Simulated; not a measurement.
# What biaxial strain +3.00 %, plane normal [001], relaxed out of plane does to RbBr

Base system: RbBr in the rock salt structure (space group Fm-3m, No. 225; a = 7.018 Å). Axes: x, y, z lie along the cube axes.

It is then changed as follows: tensile biaxial strain of 3.00 % in the plane normal to [001], as in epitaxy on a mismatched substrate; the out-of-plane cell vector and the atoms relax.

Level of theory: PBE/PAW, no spin-orbit coupling. Γ-centred 8×8×8 mesh, Fermi–Dirac width 0.05 eV.

```tsv
quantity	base	changed	shift
volume per atom	43.20 Å³	45.41 Å³	+2.21 Å³
space group	Fm-3m (No. 225)	I4/mmm (No. 139)	–
shortest interatomic distance	3.509 Å	3.476 Å	-0.0325 Å
energy relative to the base (free energy F)	0 meV/atom	+6.3 meV/atom	+6.3 meV/atom
pressure (mean of the normal stresses, compression positive)	0.00 GPa	-0.47 GPa	-0.47 GPa
band gap	4.19 eV	4.06 eV	-0.13 eV
gap character	direct at Γ	direct at Γ	–
electron mass	0.39 mₑ (at Γ)	0.41 mₑ out of plane, 0.39 mₑ in plane (at Γ)	–
valence-band top at Γ (three highest levels, from the VBM)	0.00, 0.00, 0.00 eV	0.00, -0.02, -0.02 eV	–
out-of-plane strain	–	-0.93 %	–
ratio −ε⊥/ε∥	–	0.31	–
```

Final structure (turned so that z lies along the plane normal):

```
RbBr
1.0
    5.11114     0.00000     0.00000
    0.00000     5.11114     0.00000
    2.55557    -2.55557     3.47639
Rb Br
1 1
Direct
  0.00000   0.00000   0.00000
  0.50000   0.50000   0.00000
```

Masses are band curvatures over ±0.01 Å⁻¹ around the edge. No phonon test of stability was made. k-point labels follow each cell's own Brillouin zone.
